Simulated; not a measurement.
**Point defect V_Se+V_Se in monolayer 1H WSe2**

Method: PBE, PAW (plane waves to 420 eV). Set-up: 48-site cell; 3×3×1 Γ-centred k-points; start: the Se site; Se 3.36 Å away, along c; no spin–orbit coupling; energies good to tenths of an eV; relaxed from one start, so a lower configuration may exist.

Neighbours after relaxation, in Å: of the emptied site: W 2.35, W 2.35, W 2.35; of the emptied site: W 2.35, W 2.35, W 2.35.

Formation energies E_f are those of the neutral cell. Chemical conditions: Se-rich (Δμ(Se) = 0.00 eV; only phases computed here count, gases as isolated molecules at 0 K); W-rich (Δμ(Se) = -0.84 eV; only phases computed here count, gases as isolated molecules at 0 K). Reference phases: Se: trigonal Se.

The name describes the start; the neighbours show where the atoms ended.

| charge | moment (μB) | point group | largest move off a lattice site (Å) | E_f, Se-rich (eV) | E_f, W-rich (eV) |
|---|---|---|---|---|---|
| 0 | not spin-polarised | D3h | 0.28 | 4.91 | 3.23 |

Point groups are those of the whole cell at tolerances of 0.03 and 0.1 Å ("near" where only the looser one holds); none is given for unsettled states.

All states together cost roughly 60 core-minutes.
